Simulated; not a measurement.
An input for (Hf,W)N alloy cell HfW3N4 (rock salt start):

Input:
```yaml
crystal:
  lattice:
    - [0.00000001, 4.423666062, 4.423665754]
    - [4.425417029, 0.000076326, 4.423589439]
    - [4.42541703, 4.423589747, 0.000076325]
  atoms:
    - { symbol: W, position: [0.000000615, -0.00000162, 0.000000113] }
    - { symbol: W, position: [0.00000511, 0.000001134, 0.499999203] }
    - { symbol: Hf, position: [-0.00000327, 0.499994734, 0.000005314] }
    - { symbol: W, position: [0.000001524, 0.499999102, 0.499998836] }
    - { symbol: W, position: [0.500001043, -0.000000109, -0.000000834] }
    - { symbol: W, position: [0.499996531, -0.000003643, 0.500004341] }
    - { symbol: Hf, position: [0.500005618, 0.50000127, -0.000000942] }
    - { symbol: W, position: [0.499999287, 0.499999739, 0.500001607] }
    - { symbol: N, position: [0.250000068, 0.241249057, 0.258751361] }
    - { symbol: N, position: [0.256174004, 0.243834546, 0.743824588] }
    - { symbol: N, position: [0.243822591, 0.756170115, 0.256171503] }
    - { symbol: N, position: [0.250000184, 0.758750914, 0.741249189] }
    - { symbol: N, position: [0.749999624, 0.241248042, 0.258751934] }
    - { symbol: N, position: [0.756163975, 0.243828836, 0.743830152] }
    - { symbol: N, position: [0.743832787, 0.756175668, 0.25616528] }
    - { symbol: N, position: [0.750000306, 0.758752221, 0.741248356] }
basis:
  ecutwfc: 420
  ecutrho_ratio: 4
  xc_grid: 2
kpoints:
  mp_grid: { grid: [5, 5, 5] }
hamiltonian:
  xc: pbe
  dispersion: none
  pseudopotentials: { kind: paw }
scf:
  n_extra_bands: 28
  occupations: { method: fermi_dirac, width: 0.05 }
output:
  forces: true
  stress: true
relax:
  f_tol: 0.03
  max_steps: 90
  cell: { stress_tol: 0.15 }
```

These are PBE (plane waves to 420 eV, PAW) values and carry that method's errors. Spin–orbit coupling is left out. Its k-point mesh 5×5×5, Fermi–Dirac width 0.05 eV.

Question: What does the end of the output print (band table and long remarks left out, numbers rounded to eight decimals)?

Answer: 
```
SCF converged after 6 iterations
Free energy (F): -96827.465040 eV
Harris-Foulkes:  -96827.465040 eV  (|F-HF|=5.82e-11)
Internal energy: -96827.400084 eV  (E = F + TS)
E sigma→0 (E₀):  -96827.432562 eV
Entropy (-TS):   -0.064956 eV (-4.060 meV/atom)
Fermi energy:    22.727065 eV
--- Per-component energies (eV) ---
  E_band       = 71.187851
  E_kinetic    = 4618.950075
  E_local      = -14812.418372  (includes V_loc(G=0)·N_el)
  E_nonlocal   = -2118.866319
  E_hartree    = 6512.962905
  E_xc         = -2688.050321
  E_vxc        = -2585.067359  (∫ρ·V_xc dr)
  E_paw        = -66249.044999  (= ΣΔE_a)
  E_vpaw       = 1942.663620  (= ΣTr[D̂ρ^β])
  E_aug_tail   = 0.000365  (compensation charges beyond the density's cutoff)
  E_ewald      = -22090.933418
  E_smearing   = -0.064956  (= −TS)
  E_closure    = 0.000000  (closes the sum)
  Σ components = -96827.465040   (vs F -96827.465040, Δ=0.00e0)
--- Forces (eV/Å), atoms counted from 1 ---
  atom   1  W      0.00000000    0.00000000     0.00000000
  atom   2  W     0.00000000    0.00000000     0.00000000
  atom   3  Hf    0.00000000    0.00000000     0.00000000
  atom   4  W     0.00000000    0.00000000    0.00000000
  atom   5  W      0.00000000    0.00000000    0.00000000
  atom   6  W      0.00000000     0.00000000    0.00000000
  atom   7  Hf     0.00000000    0.00000000     0.00000000
  atom   8  W      0.00000000     0.00000000    0.00000000
  atom   9  N     0.00000000    -0.00333830     0.00333830
  atom  10  N     -0.00332360     0.00000000    0.00000000
  atom  11  N      0.00332360    0.00000000     0.00000000
  atom  12  N      0.00000000     0.00333830    -0.00333830
  atom  13  N     0.00000000    -0.00333830     0.00333830
  atom  14  N     -0.00332360     0.00000000    0.00000000
  atom  15  N      0.00332360    0.00000000     0.00000000
  atom  16  N      0.00000000     0.00333830    -0.00333830
  max |Σ_I F_I| component: 1.30e-18 eV/Å
--- Stress (GPa, compression-positive) ---
        0.013437      0.000000      0.000000
       0.000000       0.043657       0.024268
       0.000000       0.024268       0.043657
  P = ⅓ Tr σ = 0.0336 GPa (0.336 kbar)
--- Relaxed structure (9 steps of the walk, 8 accepted, 2 SCFs on fresh bases) ---
  F+E_penalty+E_count = -96827.46504015 eV   max|allowed force component| = 3.338e-3 eV/Å   (the final SCF, on the basis selected at the relaxed cell)
  cell:  # Å, volume = 169.7682 Å³
    - [0.0, 4.85604198, 4.85604198]
    - [4.33289677, 0.41088291, 4.44515908]
    - [4.33289677, 4.44515907, 0.41088291]
  atoms:
    - { symbol: W, position: [0.0, 0.0, 0.0] }
    - { symbol: W, position: [0.0, 0.0, 0.50000000] }
    - { symbol: Hf, position: [0.0, 0.5, 0.0] }
    - { symbol: W, position: [0.0, 0.5, 0.50000000] }
    - { symbol: W, position: [0.50000000, 0.0, 0.0] }
    - { symbol: W, position: [0.50000000, 0.0, 0.50000000] }
    - { symbol: Hf, position: [0.50000000, 0.5, 0.0] }
    - { symbol: W, position: [0.50000000, 0.5, 0.50000000] }
    - { symbol: N, position: [0.25000000, 0.23757161, 0.26242839] }
    - { symbol: N, position: [0.25351215, 0.24648785, 0.74648785] }
    - { symbol: N, position: [0.24648785, 0.75351215, 0.25351215] }
    - { symbol: N, position: [0.25000000, 0.76242839, 0.73757161] }
    - { symbol: N, position: [0.75000000, 0.23757161, 0.26242839] }
    - { symbol: N, position: [0.75351215, 0.24648785, 0.74648785] }
    - { symbol: N, position: [0.74648785, 0.75351215, 0.25351215] }
    - { symbol: N, position: [0.75000000, 0.76242839, 0.73757161] }
```

Cost: around 2.9 core-minutes (rough).
